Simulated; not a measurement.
We consider antifluorite Li₂Te, described by r²SCAN+SOC (PAW).

Run with plane-wave cutoff 560 eV, 10×10×10 k mesh, Fermi–Dirac smearing 0.01 eV, PAW data made under PBE.

Results at a series of volumes:

```
V (Å³/atom)  E − E_lowest (meV/atom)  P (GPa)
-----------  -----------------------  -------
21.637                          7.64    1.865
22.097                          3.29    1.181
22.557                          0.80    0.562
23.018                          0.00    0.001
23.478                          0.74   -0.507
23.938                          2.87   -0.968
24.399                          6.27   -1.386
```

Task: Estimate the bulk modulus and its pressure derivative from these points.

Result: V0 = 23.018 Å³/atom, B0 = 26.7 GPa, B′ = 3.9 (fit to the energies at full precision).

Measured, for comparison: equilibrium volume per atom 23.06 Å³/atom (temperature not stated, no zero-point or thermal correction; as tabulated in Syrotyuk et al. (2015), arXiv:1510.06546). Computed (rounded) less measured: equilibrium volume per atom -0.2 %.

Static lattice: no zero-point or thermal effects.

Computing time: very roughly 10 core-minutes.
